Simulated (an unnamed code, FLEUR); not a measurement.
An unnamed-code input for a self-consistent single point of ZrHg3 (Pm-3m, 4 atoms in the cell) (DFT, LDA (PW92), plane waves, PAW files made with PBE):

Unnamed-code input:
```yaml
# ZrHg3
crystal:
  lattice:
    - [4.329385, 0.000000, 0.000000]
    - [0.000000, 4.329385, 0.000000]
    - [0.000000, 0.000000, 4.329385]
  atoms:
    - { symbol: Zr, position: [0.000000, 0.000000, 0.000000] }
    - { symbol: Hg, position: [0.500000, 0.500000, 0.000000] }
    - { symbol: Hg, position: [0.000000, 0.500000, 0.500000] }
    - { symbol: Hg, position: [0.500000, 0.000000, 0.500000] }
kpoints:
  mp_grid: { grid: [8, 8, 8] }
hamiltonian:
  xc: lda
  pseudopotentials: { paw: { folder: ./paw }, kind: paw }
scf:
  occupations: { method: gaussian, width: 0.1 }
output:
  forces: true
  eigenvalues: true
  stress: true
```

Q: Write the same calculation as an input for FLEUR.

A: This is the input that was run; spellings and numerical settings could be chosen otherwise.

Input of the input generator:

```
scf ZrHg3
&input film=f /
8.1813519381 0.0000000000 0.0000000000
0.0000000000 8.1813519381 0.0000000000
0.0000000000 0.0000000000 8.1813519381
1.0
1.0 1.0 1.0

4
40 0.0000000000 0.0000000000 0.0000000000
80 0.5000000000 0.5000000000 0.0000000000
80 0.0000000000 0.5000000000 0.5000000000
80 0.5000000000 0.0000000000 0.5000000000

&comp jspins=1 /
&exco xctyp='pz' /
&kpt div1=8 div2=8 div3=8 gamma=t /
&end /
```

```xml
<?xml version="1.0" encoding="UTF-8" standalone="no"?>
<fleurInput fleurInputVersion="0.39">
   <comment>
      scf ZrHg3                                                                                           
   </comment>
   <calculationSetup>
      <cutoffs Kmax="3.8" Gmax="15.2" GmaxXC="15.2" numbands="0"/>
      <scfLoop itmax="80" minDistance="0.00001" maxIterBroyd="25" imix="Anderson" alpha="0.05" precondParam="0.0" spinf="2.0"/>
      <coreElectrons ctail="T" frcor="F" kcrel="0" coretail_lmax="0"/>
      <xcFunctional name="pz" relativisticCorrections="F"/>
      <magnetism jspins="1"/>
      <soc l_soc="F" theta="0.0" phi="0.0" spav="F"/>
      <expertModes spex="0" secvar="F"/>
      <geometryOptimization l_f="T" forcealpha="1.0" forcemix="BFGS" epsdisp="0.00001" epsforce="0.00001"/>
      <ldaU l_linMix="F" mixParam="0.05" spinf="1.0"/>
   </calculationSetup>
   <cell>
      <bzIntegration valenceElectrons="66.0" mode="gauss" fermiSmearingEnergy="0.00367493">
         <kPointListSelection listName="default-1"/>
         <!-- k-points included here -->
         <xi:include xmlns:xi="http://www.w3.org/2001/XInclude" href="kpts.xml"> </xi:include>
      </bzIntegration>
      <!-- symmetry operations included here -->
      <xi:include xmlns:xi="http://www.w3.org/2001/XInclude" href="sym.xml"> </xi:include>
      <bulkLattice scale="1.0">
         <bravaisMatrix>
            <row-1>    8.1813519381000006     0.0000000000000000     0.0000000000000000</row-1>
            <row-2>    0.0000000000000000     8.1813519381000006     0.0000000000000000</row-2>
            <row-3>    0.0000000000000000     0.0000000000000000     8.1813519381000006</row-3>
         </bravaisMatrix>
      </bulkLattice>
   </cell>
   <atomSpecies>
      <species name="Zirconium (Zr)" element="Zr" atomicNumber="40">
         <mtSphere radius="2.68" gridPoints="925" logIncrement="0.014"/>
         <atomicCutoffs lmax="10" lnonsphr="8"/>
         <electronConfig flipSpins="F">
            <coreConfig>(1s1/2) (2s1/2) (2p1/2) (2p3/2) (3s1/2) (3p1/2) (3p3/2) (3d3/2) (3d5/2)</coreConfig>
            <valenceConfig>(4s1/2) (4p1/2) (4p3/2) (5s1/2) (4d3/2) (4d5/2)</valenceConfig>
            <stateOccupation state="(4d3/2)" spinUp="0.4" spinDown="0.4"/>
            <stateOccupation state="(4d5/2)" spinUp="0.6" spinDown="0.6"/>
         </electronConfig>
         <energyParameters s="5" p="5" d="4" f="4"/>
         <lo type="SCLO" l="0" n="4" eDeriv="0"/>
         <lo type="SCLO" l="1" n="4" eDeriv="0"/>
      </species>
      <species name="Mercury (Hg)" element="Hg" atomicNumber="80">
         <mtSphere radius="2.68" gridPoints="925" logIncrement="0.015"/>
         <atomicCutoffs lmax="10" lnonsphr="8"/>
         <electronConfig flipSpins="F">
            <coreConfig>(1s1/2) (2s1/2) (2p1/2) (2p3/2) (3s1/2) (3p1/2) (3p3/2) (4s1/2) (3d3/2) (3d5/2) (4p1/2) (4p3/2) (5s1/2) (4d3/2) (4d5/2) (4f5/2) (4f7/2)</coreConfig>
            <valenceConfig>(5p1/2) (5p3/2) (6s1/2) (5d3/2) (5d5/2)</valenceConfig>
         </electronConfig>
         <energyParameters s="6" p="6" d="5" f="5"/>
         <lo type="SCLO" l="1" n="5" eDeriv="0"/>
         <lo type="HELO" l="2" n="6" eDeriv="0"/>
      </species>
   </atomSpecies>
   <atomGroups>
      <atomGroup species="Zirconium (Zr)">
         <relPos label="                   1">.0000000000 .0000000000 .0000000000</relPos>
         <force calculate="T" relaxXYZ="TTT"/>
      </atomGroup>
      <atomGroup species="Mercury (Hg)">
         <relPos label="                   2">1.000/2.000 1.000/2.000 .0000000000</relPos>
         <relPos label="                   3">.0000000000 1.000/2.000 1.000/2.000</relPos>
         <relPos label="                   4">1.000/2.000 .0000000000 1.000/2.000</relPos>
         <force calculate="T" relaxXYZ="TTT"/>
      </atomGroup>
   </atomGroups>
   <output dos="F" band="F" slice="F">
      <checks vchk="F" cdinf="F"/>
      <bandDOS minEnergy="-.5*Htr" maxEnergy="0.5*Htr" sigma="0.015" storeEVData="T"/>
      <vacuumDOS vacdos="F" integ="F" star="F" nstars="0" locx1="0.0" locy1="0.0" locx2="0.0" locy2="0.0" nstm="0" tworkf="0.0"/>
      <unfoldingBand unfoldBand="F" supercellX="1" supercellY="1" supercellZ="1"/>
      <plotting iplot="0" polar="F">
         <plot TwoD="T" vec1="  1.0  0.0  0.0" vec2="  0.0  1.0  0.0" vec3="  0.0  0.0  1.0" zero="  0.0  0.0  0.0" file="plot"/>
      </plotting>
      <chargeDensitySlicing numkpt="0" minEigenval="0.0" maxEigenval="0.0" nnne="0" pallst="F"/>
      <specialOutput eonly="F"/>
      <magneticCircularDichroism mcd="F" energyLo="-10.0" energyUp="0.0"/>
   </output>
  <!-- We include the file relax.xml here to enable relaxations (see documentation) -->
  <xi:include xmlns:xi="http://www.w3.org/2001/XInclude" href="relax.xml"> <xi:fallback/> </xi:include>
</fleurInput>
```

Basis settings and potentials, where a program has them, do not carry over. Nor does the request for the stress: this FLEUR run gives forces but no stress. This input uses DFT, LDA (Perdew-Zunger), all-electron FLAPW (FLEUR), scalar-relativistic valence. LDA parametrisations can differ slightly between programs.

The starting cell comes from a database of computed structures (which also holds hypothetical and non-ambient phases and stackings), without a prior relaxation at this level. For this run, on top of that: lattice scaled by 0.98.
